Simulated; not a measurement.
Band offset of GaP/GaAs (110) on GaP by the potential line-up, from a (110) superlattice of 7 layers of GaP and 7 of GaAs (both in the zinc blende type), in-plane lattice that of GaP; the cell holds Ga14P7As7. Offsets are the edge of GaAs less that of GaP.

Values marked by level come from PBE (plane waves to 420 eV, PAW); r2SCAN (plane waves to 500 eV, PAW); HSE06 (plane waves to 420 eV, PAW); HSE06 with spin-orbit coupling (plane waves to 420 eV, PAW). Geometries and values that name no level are of the first. Values not marked SOC have no spin–orbit coupling; PBE gaps are too small against experiment. Its k-point mesh 8×6×1, Fermi–Dirac width 0.01 eV. HSE06 ran on meshes of its own (4×3×1, 5×4×5, 4×3×4); its edges and gaps are taken over the mesh and over extra points off it, mostly where PBE has its edges.

| quantity (eV) | GaP | GaAs |
|---|---|---|
| valence edge over the bulk's mean potential (HSE06) | 2.932 | 1.831 |
| conduction edge over the same (HSE06) | 5.257 | 2.988 |

In the superlattice the mean electrostatic potential energy in GaAs lies +1.791 eV against that in GaP (PBE).

**Question.** Work out the offsets and the type of alignment.

**Answer.** Valence: 1.831 − (2.932) + (+1.791) = +0.69 eV. Conduction: 2.988 − (5.257) + (+1.791) = -0.48 eV. The junction is type I (straddling).
